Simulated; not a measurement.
Some atoms of an NVE trajectory of WSe2 (2H layers), cell W32Se64, started from the crystal [in the run: it stayed crystalline; mean temperature 1289 K (target 1290 K); density 9.16 g/cm³, volume +3 % from the start crystal's; mean pressure 0.7 GPa against a target of 0; under uneven stress (diagonal components 1.4 GPa apart)]; time step 3.0 fs, velocity Verlet. Computed with PBE + D3(BJ), large-core Se (plane waves, PAW). On the run's last frame a denser k-mesh moved the forces by 0.038 eV/Å rms, the static pressure by -0.37 GPa and the free energy by -20 meV/atom, which is about how far such values are converged.

| atom | mass (u) | x y z (Å) | v (Å/fs) | F (eV/Å) |
|---|---|---|---|---|
| W12 | 183.840 | 1.61970 4.50215 3.25115 | -0.000493 0.005172 0.001370 | 1.8538 1.0184 0.1934 |
| Se40 | 78.971 | 4.99799 6.42219 1.45580 | 0.004129 -0.000823 -0.004275 | -0.5113 0.1723 -0.0020 |
| Se55 | 78.971 | 8.01797 4.62971 8.18367 | 0.003636 0.007077 -0.003803 | -0.2373 0.3340 0.0827 |
| W71 | 183.840 | 6.38607 9.55355 9.76478 | 0.000880 -0.000178 -0.001319 | -0.4199 -2.7235 -1.0026 |

Give their positions one step later.

x' = x + vΔt + FΔt²/(2m), with 1 eV/(Å·u) = 0.0096485 Å/fs².
```csv
atom,x' y' z' (Å)
W12,1.61866 4.51790 3.25531
Se40,5.01009 6.41981 1.44297
Se55,8.02875 4.65113 8.17231
W71,6.38861 9.55238 9.76058
```
